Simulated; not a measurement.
The program is run on ZnS (P6_3mc, 8 atoms in the cell), and the run fails. The aim is a self-consistent single point with DFT, PBE, plane waves, PAW files.

Cell that was meant: a = 3.7998 Å, b = 3.7998 Å, c = 12.4227 Å, α = 90.00°, β = 90.00°, γ = 120.00°.

Part of the input:

Input:
```yaml
    - { symbol: S, position: [0.00000000, 0.00000000, 0.68734000] }
    - { symbol: S, position: [0.00000000, 0.00000000, 0.18734000] }
kpoints:
  mp_grid: { grid: [5, 5, 2], shift: [1, 1, 1] }
hamiltonian:
  xc: pbe
  pseudopotentials: { paw: { folder: ./paw }, kind: paw }
```

Output, abridged:

```
Error: invalid value for `kpoints.mp_grid.shift`: each number counts steps of the mesh from Γ, half a step is 0.5 and a whole step moves no point: type 0.5 for a flag of 1, and leave whole steps out of any other number: each must be finite and in (-1, 1); got [1, 1, 1]
```

From the messages shown, name the fault and mend the input.

The fault is a mesh shift typed as a flag of 1. The shift is counted in steps of the mesh here, so half a step is 0.5; the flag 1 belongs to another code's convention. To fix it, type 0.5 for half a step, or no shift. The program stopped before any SCF iteration.

The sound input it was made from differs as follows (other fixes are possible):
```diff
-  mp_grid: { grid: [5, 5, 2], shift: [1, 1, 1] }
+  mp_grid: { grid: [5, 5, 2] }
```

With that input, the run converged in 10 iterations: free energy E − TS (on the zero of these files) -16890.8571 eV; top of the valence band (on the code's own zero) 5.99 eV; gap on the k-point mesh 2.21 eV; pressure 2.93 GPa; largest force (vector length) 0.018 eV/Å (DFT, PBE, plane waves, PAW files).

On the sound input: the starting cell comes from a database of computed structures (which also holds hypothetical and non-ambient phases and stackings), without a prior relaxation at this level. Its lattice was rescaled by a random factor within 2.5 % of one. The program's pressure includes its estimate of the finite-basis (Pulay) stress.
